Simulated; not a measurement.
Consider a (110) superlattice of 7 layers of InSb and 7 of HgTe (both in the zinc blende type), in-plane lattice that of InSb; the cell holds In7Sb7Hg7Te7; the substrate's cell, relaxed on its own mesh, departs from cubic by 0.3 %.

Methods: PBE (plane waves to 420 eV, PAW); r2SCAN (plane waves to 500 eV, PAW); HSE06 (plane waves to 420 eV, PAW); HSE06 with spin-orbit coupling (plane waves to 420 eV, PAW). Geometries and values that name no level are of the first. Values not marked SOC have no spin–orbit coupling. Its k-point mesh 7×5×1, Fermi–Dirac width 0.01 eV. HSE06 ran on meshes of its own (4×3×1); its edges and gaps are taken over the mesh and over extra points off it, mostly where PBE has its edges.

**Question.** Predict its period and gap.

**Answer.** 
```
Item                                                                             Result
------------------------------------------------------------------------  -------------
period                                                                          32.96 Å
in-plane lattice vector                                                         4.696 Å
PBE gap of the superlattice over the mesh and listed points off it        under 0.05 eV
HSE06 gap of the superlattice over the mesh and listed points off it      under 0.05 eV
r2SCAN gap of the superlattice over the mesh and listed points off it     under 0.05 eV
HSE06+SOC gap of the superlattice over the mesh and listed points off it  under 0.05 eV
```
